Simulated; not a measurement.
A 65-atom cell of B on the Si site + 1 H in silicon, charge 0, off equilibrium (a step of a relaxation). Computed with PBE, PAW (plane waves to 420 eV). 2×2×2 shifted k-points, no spin polarisation. The relaxation began from host sites, with small random moves. Other starts of this defect can end lower.

```
65
Lattice="10.940 0.000 0.000 0.000 10.940 0.000 0.000 0.000 10.940" Properties=species:S:1:pos:R:3 pbc="T T T"
B     -0.085    -0.089    -0.101
Si    -0.024     2.714     2.724
Si     1.242     1.236     1.243
Si     1.358     4.094     4.100
Si     2.713    -0.028     2.717
Si     2.743     2.733    -0.027
Si     4.097     1.351     4.094
Si     4.112     4.110     1.360
Si     0.004    -0.002     5.478
Si    -0.011     2.683     8.246
Si     1.373     1.367     6.847
Si     1.349     4.101     9.568
Si     2.687    -0.015     8.249
Si     2.735     2.727     5.467
Si     4.109     1.345     9.566
Si     4.102     4.100     6.836
Si     0.003     5.479     0.005
Si    -0.010     8.248     2.686
Si     1.373     6.847     1.371
Si     1.357     9.557     4.107
Si     2.732     5.467     2.733
Si     2.687     8.250    -0.012
Si     4.105     6.834     4.104
Si     4.104     9.563     1.358
Si     0.002     5.481     5.484
Si     0.005     8.249     8.250
Si     1.367     6.861     6.869
Si     1.220     9.722     9.719
Si     2.743     5.469     8.213
Si     2.742     8.202     5.477
Si     4.089     6.860     9.582
Si     4.088     9.578     6.862
Si     5.482    -0.003     0.007
Si     5.470     2.728     2.730
Si     6.853     1.368     1.371
Si     6.835     4.099     4.104
Si     8.253    -0.014     2.687
Si     8.256     2.682    -0.012
Si     9.563     1.354     4.109
Si     9.568     4.101     1.355
Si     5.484    -0.004     5.482
Si     5.473     2.740     8.209
Si     6.864     1.363     6.866
Si     6.867     4.082     9.581
Si     8.248     0.000     8.249
Si     8.206     2.739     5.477
Si     9.720     1.217     9.711
Si     9.582     4.086     6.861
Si     5.495     5.487    -0.004
Si     5.475     8.206     2.739
Si     6.872     6.867     1.369
Si     6.863     9.577     4.086
Si     8.208     5.469     2.740
Si     8.254     8.250     0.004
Si     9.584     6.857     4.083
Si     9.724     9.716     1.223
Si     5.471     5.468     5.472
Si     5.473     8.204     8.206
Si     6.842     6.836     6.837
Si     6.849     9.569     9.574
Si     8.209     5.468     8.208
Si     8.211     8.203     5.468
Si     9.575     6.846     9.573
Si     9.572     9.570     6.846
H      2.204     2.272     1.956
```

**Question.** Which atoms (counted from 1) feel the largest forces, and how much energy is released by the end of this relaxation?

**Answer.** 
```json
[
 {"atom": "Si3", "Fx": "-0.44", "Fy": "-0.54", "Fz": "0.13", "size (eV/Å)": "0.71"},
 {"atom": "H65", "Fx": "0.21", "Fy": "0.31", "Fz": "-0.36", "size (eV/Å)": "0.52"},
 {"atom": "B1", "Fx": "0.17", "Fy": "0.30", "Fz": "0.19", "size (eV/Å)": "0.40"},
 {"atom": "Si28", "Fx": "0.13", "Fy": "-0.21", "Fz": "-0.18", "size (eV/Å)": "0.30"},
 {"atom": "Si47", "Fx": "-0.15", "Fy": "0.07", "Fz": "-0.11", "size (eV/Å)": "0.20"},
 {"atom": "Si6", "Fx": "0.06", "Fy": "0.11", "Fz": "0.13", "size (eV/Å)": "0.18"}
]
```
Relaxation lowers the energy by 1.02 eV.
